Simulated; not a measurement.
ZrO2 under a change: x(Hf) = 0.75, 12 atoms, P-42m

Consider ZrO$_{2}$ (space group P4_2/nmc, No. 137; a = 3.601 Å, c = 5.228 Å).

The other end (x = 1) is HfO$_{2}$ (space group P4_2/nmc, No. 137): 11.09 Å³/atom, gap 5.26 eV; this end may not be an ambient phase.

The change: Hf replaces 75.0 % of the Zr, ordered in a cell of 12 atoms (starting symmetry P-42m) and fully relaxed.

Level of theory: r2SCAN (PAW; 500 eV plane waves; without spin-orbit coupling). Settings: 7×7×7 k-points, 0.05 eV Fermi–Dirac smearing, for the changed cell.

```csv
quantity,base,changed,shift
density,6.04 g/cm³,9.37 g/cm³,+3.335 g/cm³
band gap,4.60 eV,5.01 eV,+0.41 eV
"gap character (in this cell's own zone, which can be folded)",–,"indirect, Z → Γ",–
mixing energy,–,0 meV/atom,–
deviation of the volume from the linear (Vegard-type) interpolation,–,0.0 %,–
"bowing parameter b of this ordering, from Eg = [1−x] Eg[0] + x Eg[1] − b x [1−x]",–,0.5 eV,–
```

Final structure:

```
CELL_PARAMETERS angstrom
      5.06697     0.00000     0.00000
      0.00000     5.06697     0.00000
      0.00000     0.00000     5.20908
ATOMIC_POSITIONS crystal
  Hf 0.50000 0.00000 0.00000
  Hf 0.00000 0.50000 0.00000
  Zr 0.00000 0.00000 0.50000
  Hf 0.50000 0.50000 0.50000
  O  0.75121 0.24879 0.19560
  O  0.24879 0.75121 0.19560
  O  0.74815 0.25185 0.69707
  O  0.25185 0.74815 0.69707
  O  0.74815 0.74815 0.30293
  O  0.25185 0.25185 0.30293
  O  0.75121 0.75121 0.80440
  O  0.24879 0.24879 0.80440
```

These are small ordered cells, not random alloys; other orderings at the same x differ. Spin-orbit coupling, missing from the scalar runs, can matter with Hf. No phonon test of stability was made. This is not the structure that ZrO2 has at room temperature and ambient pressure. This is not the structure that HfO2 has at room temperature and ambient pressure. Labels are those of the standard path for the cell's own space group.
